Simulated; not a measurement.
An armchair MoS2 nanoribbon, N = 8, bare edges, off equilibrium:

```xyz
24
Lattice="22.5000 0.0000 0.0000 0.0000 14.5000 0.0000 0.0000 0.0000 5.5079" Properties=species:S:1:pos:R:3 pbc="T T T"
S      5.6850     5.6933     3.6719
Mo     5.6850     7.2500     1.8360
S      5.6850     8.8066     3.6719
S      7.2750     5.6933     0.9180
Mo     7.2750     7.2500     4.5899
S      7.2750     8.8066     0.9180
S      8.8650     5.6933     3.6719
Mo     8.8650     7.2500     1.8360
S      8.8650     8.8066     3.6719
S     10.4550     5.6933     0.9180
Mo    10.4550     7.2500     4.5899
S     10.4550     8.8066     0.9180
S     12.0450     5.6933     3.6719
Mo    12.0450     7.2500     1.8360
S     12.0450     8.8066     3.6719
S     13.6350     5.6933     0.9180
Mo    13.6350     7.2500     4.5899
S     13.6350     8.8066     0.9180
S     15.2250     5.6933     3.6719
Mo    15.2250     7.2500     1.8360
S     15.2250     8.8066     3.6719
S     16.8150     5.6933     0.9180
Mo    16.8150     7.2500     4.5899
S     16.8150     8.8066     0.9180
```

Level of theory: PBE (plane waves to 420 eV, PAW). Mesh 1×1×6. No spin polarisation, so a magnetic state wasn't tested. It repeats along c; a and b span vacuum. An idealised model, cut from the flat sheet. Values not marked SOC lack spin–orbit coupling. Fermi–Dirac width 0.02 eV.

Task: What forces act on the atoms (eV/Å, in the order given)?

Result: 
```tsv
atom	Fx	Fy	Fz
S1	-0.414	0.648	-0.853
Mo2	1.868	0.000	1.549
S3	-0.414	-0.648	-0.853
S4	-0.499	0.221	-0.049
Mo5	-0.446	0.000	0.407
S6	-0.499	-0.221	-0.049
S7	0.075	-0.115	0.012
Mo8	0.081	0.000	-0.174
S9	0.075	0.115	0.012
S10	-0.031	-0.144	0.039
Mo11	0.119	0.000	-0.080
S12	-0.031	0.144	0.039
S13	0.031	-0.144	0.039
Mo14	-0.119	0.000	-0.080
S15	0.031	0.144	0.039
S16	-0.075	-0.115	0.012
Mo17	-0.081	0.000	-0.174
S18	-0.075	0.115	0.012
S19	0.499	0.221	-0.049
Mo20	0.446	0.000	0.407
S21	0.499	-0.221	-0.049
S22	0.414	0.648	-0.853
Mo23	-1.868	0.000	1.549
S24	0.414	-0.648	-0.853
```
